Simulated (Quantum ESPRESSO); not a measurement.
Variants of one calculation on Mg2Ge (Fm-3m, 3 atoms in the cell)

```
Mg2Ge
1.0
    0.00000     3.19130     3.19130
    3.19130     0.00000     3.19130
    3.19130     3.19130     0.00000
Mg Ge
2 1
Direct
  0.75000   0.75000   0.75000
  0.25000   0.25000   0.25000
  0.00000   0.00000   0.00000
```

Base run A: PBE, PseudoDojo standard norm-conserving (PBE) pseudopotentials (Quantum ESPRESSO), self-consistent single point.

Its settings: ecutwfc = 85 Ry; occupations = smearing; smearing = methfessel-paxton; degauss = 0.0073499 Ry; potentials = {Mg: Mg.upf, Ge: Ge.upf}; K_POINTS = automatic 9 9 9 0 0 0; conv_thr = 1e-11 Ry; mixing_beta = 0.5.

The starting cell comes from a database of computed structures (which also holds hypothetical and non-ambient phases and stackings), without a prior relaxation at this level. Its lattice was rescaled by a random factor within 2.5 % of one.

ΔF is the free energy per atom less that of run A. A dash stands where there is no value to compare (another energy zero or no entropy term, no result, no spin, no clean gap, or a mesh too coarse for one). Total energies depend on the potentials, the functional and any Hubbard or dispersion term, so they are compared only between runs that share all of them.

Run A gave: pressure (GPa) 1.01; k-points 35.

Runs:
- B: nbnd: default → 19
- C: K_POINTS: automatic 9 9 9 0 0 0 → automatic 7 7 7 0 0 0
- D: vdw_corr: default → grimme-d3; dftd3_version: default → 4; dftd3_threebody: default → true [PBE-D3(BJ) with three-body term]
- E: conv_thr: 1e-11 Ry → 7.3e-05 Ry
- F: ecutwfc: 85 Ry → 34 Ry
- G: ecutrho: default → 1360 Ry
- H: mixing_ndim: default → 4
- I: mixing_beta: 0.5 → 0.2; mixing_mode: default → TF

Problem. What does run F change against A?

Solution. The free energy rises by 48.9 eV/atom and the pressure goes from 1.01 to -1024 GPa. Both are artefacts of the basis: 34 Ry is far too low a cutoff for these potentials, so nothing from run F should be used.

Problem. What does run D change against A?

Solution. The pressure goes from 1.01 to -1.07 GPa.

| run | ΔF (meV/atom) | pressure (GPa) | k-points |
|---|---|---|---|
| A | 0.00 | 1.01 | 35 |
| B | 0.00 | 1.01 | 35 |
| C | 2.7 | 0.98 | 20 |
| D | – | -1.07 | 35 |
| E | 0.05 | 1.96 | 35 |
| F | 48925.4 | -1023.87 | 35 |
| G | -0.05 | 1.01 | 35 |
| H | 0.00 | 1.01 | 35 |
| I | 0.00 | 1.01 | 35 |
